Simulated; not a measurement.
An input (DFT with PBEsol, PAW potentials and a 420 eV plane-wave cutoff, no spin-orbit coupling, earlier PAW set):

Input:
```yaml
crystal:
  lattice:
    - [3.8466942697, 0, 0]
    - [-1.9233471349, 3.3313349582, 0]
    - [0, 0, 4.6641139216]
  atoms:
    - { symbol: Si, position: [0.6666666667, 0.3333333333, 0.25] }
    - { symbol: Si, position: [0.3333333333, 0.6666666667, 0.75] }
    - { symbol: Be, position: [0.6666666667, 0.3333333333, 0.75] }
    - { symbol: Be, position: [0.3333333333, 0.6666666667, 0.25] }
basis: { ecutwfc: 420, ecutrho_ratio: 4, xc_grid: 2, fft_grid_basis: typed }
kpoints: { mp_grid: { grid: [14, 14, 10] } }
hamiltonian:
  xc: pbesol
  dispersion: none
  pseudopotentials: { paw: { folder: ./paw }, kind: paw }
scf: { occupations: { method: fermi_dirac, width: 0.05 }, convergence: { dr2_threshold: 0.0000000004 } }
output: { forces: true, stress: true }
checkpoint: { write: state.ck, write_every: 1000 }
```

Which symmetry and how many k-points will the program report, and about how many plane waves at Γ?

Space group P63/mmc (ITA 194) with 24 operations, k-points 144 of 1960, and 1143 plane waves at Γ.

Stability against distortions was not tested. The final runs are not spin-polarised. The cell was made from SiC by this change: C → Be; the result is a hypothetical phase, not in the database extracts checked. BeSi (to P6_3/mmc) changed shape or symmetry markedly on relaxing and may have left the parent's structure type.
